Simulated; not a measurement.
Carrier doping in ZnSiP2

Consider ZnSiP2 in the chalcopyrite structure (space group I-42d, No. 122).

```yaml
crystal:
  lattice:
    - [-2.68876, 2.68876, 5.23303]
    - [2.68876, -2.68876, 5.23303]
    - [2.68876, 2.68876, -5.23303]
  atoms:
    - { symbol: Zn, position: [0.75000, 0.25000, 0.50000] }
    - { symbol: Zn, position: [0.00000, 0.00000, 0.00000] }
    - { symbol: Si, position: [0.25000, 0.75000, 0.50000] }
    - { symbol: Si, position: [0.50000, 0.50000, 0.00000] }
    - { symbol: P, position: [0.14181, 0.12500, 0.51681] }
    - { symbol: P, position: [0.60819, 0.62500, 0.48319] }
    - { symbol: P, position: [0.37500, 0.85819, 0.98319] }
    - { symbol: P, position: [0.87500, 0.39181, 0.01681] }
```

Carriers are added at fixed cell with a uniform background; the Fermi–Dirac width is that of 300 K.

Method: r2SCAN (PAW; 500 eV plane waves; no SOC).

Notes on the quantities. Fermi level from band edge: Fermi level relative to the doped band's edge (positive inside the band; to 0.05 eV).

```
change                    Fermi level from band edge  gap between the host's bands
------------------------  --------------------------  ----------------------------
undoped                                            –                       1.55 eV
electrons 3.0×10^21 cm⁻³                    +0.60 eV                       1.51 eV
electrons 5.0×10^21 cm⁻³                    +0.80 eV                       1.48 eV
electrons 7.0×10^21 cm⁻³                    +0.90 eV                    (withheld)
electrons 1.0×10^22 cm⁻³                    +1.05 eV                       1.41 eV
holes 3.0×10^21 cm⁻³                        +0.45 eV                       1.60 eV
holes 5.0×10^21 cm⁻³                        +0.55 eV                    (withheld)
holes 7.0×10^21 cm⁻³                        +0.65 eV                    (withheld)
holes 1.0×10^22 cm⁻³                        +0.70 eV                       1.76 eV
```

### Question
Some entries are withheld; estimate them.

### Answer

- electrons 7.0×10^21 cm⁻³, gap between the host's bands: 1.46 eV
- holes 5.0×10^21 cm⁻³, gap between the host's bands: 1.64 eV
- holes 7.0×10^21 cm⁻³, gap between the host's bands: 1.69 eV

Carriers are added with a uniform compensating background; total energy and stress of such cells depend on the potential's zero and are not compared; many-body gap narrowing is missing at this level. Whether these cells are dynamically stable was not tested.
